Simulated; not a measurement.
Consider a 48-atom cell of (Zr,Si)O2 started in the polar orthorhombic (Pca2_1) structure, site fractions Zr 0.812, Si 0.188, short-range order -0.03 in the first shell of the mixed sites (0 is random, a negative value favours unlike neighbours), space group P1 at the end. Its start:

```xyz
48
Lattice="5.2683 0.0114 -0.0259 0.0219 10.0190 -0.0863 -0.0498 -0.0868 10.2659" Properties=species:S:1:pos:R:3 pbc="T T T"
Zr     2.8359     3.9443     1.3968
Zr     2.7401     3.4995     6.5951
Zr     2.7780     8.6093     1.0926
Zr     2.8077     8.4413     6.1297
Zr     5.0999     3.6347     4.0451
Zr     5.0771     3.7171     9.0811
Zr     5.1295     8.5234     3.5139
Si     4.9934     8.9517     9.2812
Zr     2.4433     1.2441     3.9128
Zr     2.5392     1.1705     9.1293
Si     2.2928     6.0033     4.1483
Zr     2.3043     6.4907     8.8122
Zr     0.2161     1.5221     1.3789
Zr     0.0843     1.0149     6.6098
Si     0.4353     6.1826     1.6468
Zr     0.0701     6.3090     6.3312
O      4.7025     4.9718     0.8372
O      4.4938     4.4901     5.8318
O      4.5634     9.9351     0.3719
O      4.6396     9.3496     5.5158
O      3.2615     4.8803     3.2949
O      3.2086     4.5799     8.4730
O      3.3323     9.5505     3.0007
O      3.6471     9.6307     8.1150
O      0.6719     0.3023     3.1363
O      0.7113     0.0840     8.5165
O      0.7971     5.4113     3.1916
O      0.6468     5.2775     8.1369
O      1.9915     0.4787     0.7268
O      1.8923     0.1985     5.7555
O      1.8224     5.6688     0.6693
O      1.8633     5.1273     5.5378
O      1.4541     2.7644     2.7321
O      1.4056     2.4484     7.8571
O      1.4707     7.5505     2.2763
O      1.3215     7.6297     7.3568
O      1.2811     2.8905     0.1517
O      1.1244     2.4997     5.2930
O      1.0851     8.0645    -0.3706
O      1.2535     7.3754     4.7919
O      3.8798     2.5520     0.1551
O      3.8063     2.1283     5.2833
O      3.8175     7.8035    -0.5553
O      3.6568     7.0360     4.6403
O      4.0364     2.4196     2.7124
O      4.0810     2.2702     7.8449
O      4.4128     7.3024     1.9457
O      3.7365     6.9720     7.2998
```

All values below come from PBE (plane waves to 420 eV, PAW). Spin–orbit coupling is left out; PBE gaps are too small against experiment. Its k-point mesh 4×2×2, Fermi–Dirac width 0.01 eV.

Task: Predict the alloy's volume, bond lengths and gap.

Result: 
```
Item                                                                                                                                                                                                                       Value
----------------------------------------------  --------------------------------------------------------------------------------------------------------------------------------------------------------------------------------
volume per atom                                                                                                                                                                                                         11.15 Å³
O–Zr bonds                                                                                                                                                                          2.215 Å on average, from 1.982 to 2.729 (96)
O–Si bonds                                                                                                                                                                          1.747 Å on average, from 1.652 to 1.954 (14)
check of the structure type                     not passed: over a tenth of the atoms count other neighbours than the ideal type within 1.2 times their shortest bond (scaled by covalent radii), so no mixing enthalpy is given
PBE gap over the mesh and listed points off it                                                                                                                                                                           3.30 eV
```
